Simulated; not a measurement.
## What biaxial strain +0.83 %, plane normal [111], relaxed out of plane does to Li2S

Take Li2S in the anti-fluorite structure (space group Fm-3m, No. 225; a = 5.706 Å) as the base. Axes: x, y, z lie along the cube axes.

The change: tensile biaxial strain of 0.83 % in the plane normal to [111], as in epitaxy on a mismatched substrate; the out-of-plane cell vector and the atoms relax.

Calculations: PBE (plane waves to 420 eV, PAW, scalar-relativistic without spin-orbit coupling). k-mesh 10×10×10 (Γ-centred); smearing 0.05 eV (Fermi–Dirac).

```json
[
 {"quantity": "volume per atom", "base": "15.48 Å³", "changed": "15.68 Å³", "shift": "+0.20 Å³"},
 {"quantity": "space group", "base": "Fm-3m (No. 225)", "changed": "R-3m (No. 166)", "shift": "–"},
 {"quantity": "shortest interatomic distance", "base": "2.471 Å", "changed": "2.466 Å", "shift": "-0.005 Å"},
 {"quantity": "energy relative to the base (free energy F)", "base": "0 meV/atom", "changed": "+0.6 meV/atom", "shift": "+0.6 meV/atom"},
 {"quantity": "pressure (mean of the normal stresses, compression positive)", "base": "0.0 kbar", "changed": "-5.1 kbar", "shift": "-5.1 kbar"},
 {"quantity": "band gap", "base": "3.39 eV", "changed": "3.37 eV", "shift": "-0.02 eV"},
 {"quantity": "gap character", "base": "–", "changed": "indirect, Γ → F", "shift": "–"},
 {"quantity": "electron mass", "base": "0.64 mₑ along k, 0.34 mₑ across (at X)", "changed": "0.64 mₑ along k, 0.34 mₑ across (at X)", "shift": "–"},
 {"quantity": "valence-band top at Γ (three highest levels, from the VBM)", "base": "0.00, 0.00, 0.00 eV", "changed": "0.00, -0.04, -0.04 eV", "shift": "–"},
 {"quantity": "valley order (the lowest conduction-band minima on the path, energy above the VBM, named in the base's zone)", "base": "X along ⟨100⟩ 3.39 eV; Γ 4.25 eV", "changed": "X along [001] 3.37 eV; Γ 4.15 eV", "shift": "–"},
 {"quantity": "out-of-plane strain", "base": "–", "changed": "-0.35 %", "shift": "–"},
 {"quantity": "ratio −ε⊥/ε∥", "base": "–", "changed": "0.43", "shift": "–"},
 {"quantity": "mean in-plane stress (compression positive)", "base": "–", "changed": "-0.8 GPa", "shift": "–"}
]
```

Cost of the whole job for the changed cell (relaxation, final SCF and bands): around 9 core-seconds (rough).

Masses are band curvatures over ±0.01 Å⁻¹ around the edge. Along k means along the line from Γ to the band edge. Whether these cells are dynamically stable was not tested. k-point labels follow each cell's own Brillouin zone.

The program is an electronic-structure code.
